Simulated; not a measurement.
Starting geometry of a relaxation of a model of amorphous Ti₂₀O₄₁Ag₂, as a machine-learned potential (CHGNet) left it. It is a model cell: composition and starting density were chosen by hand, and all elements were melted together.

```yaml
crystal:
  lattice:
    - [9.22084, 0.00000, 0.00000]
    - [0.00000, 9.22084, 0.00000]
    - [0.00000, 0.00000, 9.22084]
  atoms:
    - { symbol: Ti, position: [0.78261, 0.30874, 0.98017] }
    - { symbol: Ti, position: [0.87742, 0.73579, 0.01805] }
    - { symbol: Ti, position: [0.97360, 0.87442, 0.65859] }
    - { symbol: Ti, position: [0.25563, 0.70617, 0.80308] }
    - { symbol: Ti, position: [0.17773, 0.57955, 0.18373] }
    - { symbol: Ti, position: [0.29375, 0.84524, 0.45077] }
    - { symbol: Ti, position: [0.67315, 0.89231, 0.41666] }
    - { symbol: Ti, position: [0.87890, 0.54079, 0.74053] }
    - { symbol: Ti, position: [0.63499, 0.79166, 0.78118] }
    - { symbol: Ti, position: [0.47081, 0.10813, 0.89930] }
    - { symbol: Ti, position: [0.18696, 0.48127, 0.57026] }
    - { symbol: Ti, position: [0.42831, 0.23002, 0.52515] }
    - { symbol: Ti, position: [0.90679, 0.60252, 0.37865] }
    - { symbol: Ti, position: [0.18533, 0.89848, 0.09200] }
    - { symbol: Ti, position: [0.11885, 0.11834, 0.41651] }
    - { symbol: Ti, position: [0.73024, 0.24533, 0.32255] }
    - { symbol: Ti, position: [0.06707, 0.22771, 0.08011] }
    - { symbol: Ti, position: [0.46249, 0.36197, 0.13650] }
    - { symbol: Ti, position: [0.84866, 0.23138, 0.62278] }
    - { symbol: Ti, position: [0.54124, 0.45257, 0.75637] }
    - { symbol: O, position: [0.86117, 0.51977, 0.94387] }
    - { symbol: O, position: [0.66667, 0.35988, 0.15452] }
    - { symbol: O, position: [0.33719, 0.96072, 0.99347] }
    - { symbol: O, position: [0.48835, 0.27904, 0.33455] }
    - { symbol: O, position: [0.35904, 0.22792, 0.03923] }
    - { symbol: O, position: [0.52245, 0.94750, 0.78093] }
    - { symbol: O, position: [0.08342, 0.93070, 0.48231] }
    - { symbol: O, position: [0.89264, 0.24540, 0.16766] }
    - { symbol: O, position: [0.97171, 0.63852, 0.17921] }
    - { symbol: O, position: [0.93216, 0.18883, 0.43087] }
    - { symbol: O, position: [0.73558, 0.87550, 0.60655] }
    - { symbol: O, position: [0.95058, 0.67122, 0.56736] }
    - { symbol: O, position: [0.37966, 0.53460, 0.20684] }
    - { symbol: O, position: [0.73997, 0.35127, 0.76774] }
    - { symbol: O, position: [0.69432, 0.05196, 0.29903] }
    - { symbol: O, position: [0.66469, 0.21760, 0.52923] }
    - { symbol: O, position: [0.68503, 0.59474, 0.68730] }
    - { symbol: O, position: [0.65176, 0.15195, 0.96299] }
    - { symbol: O, position: [0.98917, 0.90113, 0.04167] }
    - { symbol: O, position: [0.40235, 0.44566, 0.58944] }
    - { symbol: O, position: [0.14500, 0.86794, 0.76079] }
    - { symbol: O, position: [0.20784, 0.69852, 0.00680] }
    - { symbol: O, position: [0.14685, 0.08362, 0.21917] }
    - { symbol: O, position: [0.45608, 0.23491, 0.73833] }
    - { symbol: O, position: [0.33712, 0.04728, 0.48942] }
    - { symbol: O, position: [0.11545, 0.53084, 0.38292] }
    - { symbol: O, position: [0.77607, 0.75541, 0.32660] }
    - { symbol: O, position: [0.45644, 0.67023, 0.79488] }
    - { symbol: O, position: [0.21656, 0.28106, 0.50294] }
    - { symbol: O, position: [0.88810, 0.75112, 0.81148] }
    - { symbol: O, position: [0.97869, 0.39329, 0.63051] }
    - { symbol: O, position: [0.49088, 0.81276, 0.40421] }
    - { symbol: O, position: [0.91946, 0.06449, 0.69312] }
    - { symbol: O, position: [0.23087, 0.79421, 0.26524] }
    - { symbol: O, position: [0.52418, 0.44345, 0.94571] }
    - { symbol: O, position: [0.26749, 0.69326, 0.57014] }
    - { symbol: O, position: [0.68548, 0.78837, 0.98821] }
    - { symbol: O, position: [0.14237, 0.40609, 0.10267] }
    - { symbol: O, position: [0.78960, 0.45159, 0.39608] }
    - { symbol: O, position: [0.96607, 0.23626, 0.91260] }
    - { symbol: O, position: [0.14841, 0.54329, 0.76469] }
    - { symbol: Ag, position: [0.50810, 0.72969, 0.13138] }
    - { symbol: Ag, position: [0.55357, 0.56162, 0.41323] }
```

Computed with PBE, scalar-relativistic without spin-orbit coupling (plane waves to 420 eV, PAW). Sampling: the zone centre alone; Fermi-Dirac width 0.02 eV; no spin polarisation. The cell may change its shape at fixed volume.

Bonds are counted up to Ti-Ti 3.12 Å, Ti-O 2.52 Å, Ti-Ag 3.16 Å, O-O 1.58 Å, O-Ag 2.53 Å, Ag-Ag 3.19 Å. Two cations that share two anions don't count as bonded, nor two that share one unless they lie closer than Ti-Ti 3.04 Å, Ti-Ag 3.07 Å, Ag-Ag 3.10 Å.

What does the relaxation do?

The energy falls by 16 meV/atom in 24 steps, and the largest force component goes from 0.68 to 0.027 eV/Å. Self-consistency was reached. Stress components of up to 0.2 GPa stay. Mean coordination at one set of cut-offs (metal atoms count anions alone where O, N, F or Cl are present): Ti 5.45 to 5.50, O 2.80 to 2.83, Ag 3.00 to 3.00.

Which 6 atoms move most, and how (Å, apart from the cell's own change and a common shift)?


| atom | dx | dy | dz |
|---|---|---|---|
| Ag62 | -0.04 | 0.78 | 0.06 |
| O26 | 0.43 | 0.07 | 0.41 |
| O57 | -0.07 | -0.52 | 0.04 |
| O58 | 0.41 | 0.04 | 0.17 |
| Ti17 | 0.41 | 0.08 | 0.04 |
| O55 | -0.35 | 0.03 | -0.17 |
